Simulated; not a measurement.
Cell of (SiC)4/(GaN)4 wurtzite (10-10) superlattice on SiC -2.0% (SiC held in this type, which need not be the stable form), with its geometry taken from a PBE run:

```xyz
32
Lattice="3.0301 0.0000 0.0000 0.0000 4.9727 0.0000 0.0000 0.0000 22.3066" Properties=species:S:1:pos:R:3 pbc="T T T"
Si     0.0000    -0.0362    -0.0001
C      0.0000     1.8058     0.0497
Si     1.5150     2.4198     0.9227
C      1.5150     4.2956     0.8809
Si     1.5150    -0.0601     2.6817
C      1.5150     1.8153     2.7082
Si     0.0000     2.4233     3.6124
C      0.0000     4.3006     3.5904
Si     0.0000    -0.0631     5.3775
C      0.0000     1.8142     5.3996
Si     1.5150     2.4263     6.3082
C      1.5150     4.3017     6.2818
Si     1.5150    -0.0666     8.0672
C      1.5150     1.8092     8.1091
Si     0.0000     2.4501     8.9901
C      0.0000     4.2922     8.9402
Ga     0.0000    -0.0026    10.7978
N      0.0000     1.9502    10.7197
Ga     1.5150     2.5296    11.7904
N      1.5150     4.4451    11.8764
Ga     1.5150     0.0378    13.7167
N      1.5150     1.9547    13.6426
Ga     0.0000     2.5278    14.6870
N      0.0000     4.4423    14.7570
Ga     0.0000     0.0415    16.6095
N      0.0000     1.9559    16.5395
Ga     1.5150     2.5241    17.5798
N      1.5150     4.4411    17.6539
Ga     1.5150     0.0432    19.5061
N      1.5150     1.9587    19.4201
Ga     0.0000     2.4838    20.4986
N      0.0000     4.4366    20.5768
```

Calculation: PBE with spin-orbit coupling (plane waves to 420 eV, PAW).  Its k-point mesh 8×5×1, Fermi–Dirac width 0.01 eV.

Q: Give the plane-averaged electrostatic potential energy of an electron along the normal (the smooth PAW potential), about its mean over the cell.

A: (z (Å), V (eV)): (0.000, -5.09); (0.149, -5.68); (0.446, -5.86); (0.595, -5.81); (0.744, -5.71); (0.892, -5.28); (1.190, -1.67); (1.338, 1.08); (1.487, 3.70); (1.636, 5.50); (1.933, 5.74); (2.082, 4.13); (2.231, 1.61); (2.379, -1.19); (2.677, -5.04); (2.825, -5.49); (2.974, -5.43); (3.123, -5.39); (3.420, -5.47); (3.569, -5.28); (3.718, -4.17); (3.866, -2.05); (4.164, 3.39); (4.313, 5.36); (4.461, 6.21); (4.610, 5.89); (4.907, 1.95); (5.056, -0.86); (5.205, -3.32); (5.354, -4.91); (5.651, -5.43); (5.800, -5.38); (5.948, -5.40); (6.097, -5.48); (6.395, -4.37); (6.543, -2.35); (6.692, 0.33); (6.841, 3.07); (7.138, 6.13); (7.287, 5.96); (7.436, 4.64); (7.584, 2.33); (7.882, -3.01); (8.030, -4.80); (8.179, -5.59); (8.328, -5.77); (8.625, -5.84); (8.774, -5.75); (8.923, -5.46); (9.071, -4.37); (9.369, 0.37); (9.517, 3.08); (9.666, 5.16); (9.815, 6.22); (10.112, 4.97); (10.261, 3.12); (10.410, 1.15); (10.558, -0.47); (10.856, -1.77); (11.005, -1.64); (11.153, -1.25); (11.302, -1.05); (11.599, -1.63); (11.748, -1.74); (11.897, -1.41); (12.046, -0.41); (12.343, 3.30); (12.492, 5.25); (12.640, 6.55); (12.789, 6.84); (13.087, 4.47); (13.235, 2.43); (13.384, 0.50); (13.533, -0.93); (13.830, -1.89); (13.979, -1.69); (14.127, -1.42); (14.276, -1.44); (14.574, -1.92); (14.722, -1.70); (14.871, -0.93); (15.020, 0.51); (15.317, 4.47); (15.466, 6.08); (15.615, 6.82); (15.763, 6.54); (16.061, 3.37); (16.209, 1.34); (16.358, -0.36); (16.507, -1.43); (16.804, -1.85); (16.953, -1.55); (17.102, -1.38); (17.250, -1.55); (17.548, -1.83); (17.697, -1.35); (17.845, -0.23); (17.994, 1.52); (18.291, 5.45); (18.440, 6.63); (18.589, 6.81); (18.738, 5.95); (19.035, 2.16); (19.184, 0.28); (19.332, -1.05); (19.481, -1.66); (19.778, -1.43); (19.927, -1.09); (20.076, -1.11); (20.225, -1.48); (20.522, -1.65); (20.671, -1.00); (20.819, 0.35); (20.968, 2.21); (21.266, 5.72); (21.414, 6.32); (21.563, 5.78); (21.712, 4.13); (22.009, -1.14); (22.158, -3.54)
